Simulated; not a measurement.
```yaml
crystal:
  lattice:
    - [-6.45859, 6.45761, 6.45820]
    - [6.45779, -6.45683, 6.45663]
    - [6.45840, 6.45664, -6.45742]
  atoms:
    - { symbol: Cd, position: [0.99998, 0.23752, 0.73912] }
    - { symbol: Cd, position: [0.00209, 0.48753, 0.50111] }
    - { symbol: Cd, position: [0.98889, 0.74898, 0.23874] }
    - { symbol: Cd, position: [0.24885, 0.01121, 0.76164] }
    - { symbol: Cd, position: [0.98691, 0.99015, 0.98558] }
    - { symbol: Cd, position: [0.24236, 0.25334, 0.50118] }
    - { symbol: Cd, position: [0.24862, 0.50009, 0.24970] }
    - { symbol: Cd, position: [0.51143, 0.76272, 0.76440] }
    - { symbol: Cd, position: [0.23656, 0.74888, 0.00091] }
    - { symbol: Cd, position: [0.49763, 0.00296, 0.49886] }
    - { symbol: Cd, position: [0.50025, 0.25120, 0.24111] }
    - { symbol: Cd, position: [0.75990, 0.50877, 0.75863] }
    - { symbol: Cd, position: [0.51378, 0.50265, 0.01487] }
    - { symbol: Cd, position: [0.76549, 0.76251, 0.49869] }
    - { symbol: Cd, position: [0.75918, 0.99688, 0.24699] }
    - { symbol: Cd, position: [0.73796, 0.23529, 0.99911] }
    - { symbol: Te, position: [0.25027, 0.49672, 0.99584] }
    - { symbol: Te, position: [0.24966, 0.75321, 0.75293] }
    - { symbol: Te, position: [0.24266, 0.99951, 0.50022] }
    - { symbol: Se, position: [0.50012, 0.25009, 0.99967] }
    - { symbol: Te, position: [0.24317, 0.24268, 0.24305] }
    - { symbol: Te, position: [0.50329, 0.50325, 0.75692] }
    - { symbol: Te, position: [0.50760, 0.75357, 0.50384] }
    - { symbol: Se, position: [0.75428, 0.00051, 0.00411] }
    - { symbol: Te, position: [0.50336, 0.99954, 0.24591] }
    - { symbol: Te, position: [0.75422, 0.25052, 0.75427] }
    - { symbol: Te, position: [0.75361, 0.50372, 0.50000] }
    - { symbol: Se, position: [0.99596, 0.75423, 0.99999] }
    - { symbol: Se, position: [0.75348, 0.75352, 0.24989] }
    - { symbol: Se, position: [0.99997, 0.99988, 0.75003] }
    - { symbol: Se, position: [0.99582, 0.24171, 0.49602] }
    - { symbol: Te, position: [0.99263, 0.49665, 0.24666] }
```

The mixing enthalpy is taken against the end members in the zinc blende type (which need not be the stable form of CdSe), relaxed in the same cell and mesh.

Calculation: PBE (plane waves to 420 eV, PAW). Spin–orbit coupling is left out; with elements this heavy it can move edges by tenths of an eV. Its k-point mesh 3×3×3, Fermi–Dirac width 0.01 eV.

Problem. Give the composition and order of this alloy cell, and its volume, bond lengths, mixing enthalpy and gap.

Solution. A 32-atom cell of Cd(Se,Te) started in the zinc blende structure, site fractions Se 0.375, Te 0.625, short-range order -0.07 among the nearest mixed sites of the first mixed sublattice (0 is random, a negative value favours unlike neighbours), space group P1 at the end.
The volume per atom is 33.66 Å³ and the Cd–Te bonds (within 1.22 times the sum of covalent radii) comes out as 2.852 Å on average, from 2.833 to 2.874 (40). The Cd–Se bonds (within 1.22 times the sum of covalent radii) comes out as 2.710 Å on average, from 2.686 to 2.729 (24) and the mixing enthalpy per site of the mixed sublattice is 19 meV. The departure of the mean lattice parameter from Vegard's line is under 0.15 %, inside the noise of the relaxations. The PBE gap over the mesh and listed points off it is 0.44 eV and the gap bowing from this cell (PBE) is 0.5 eV.
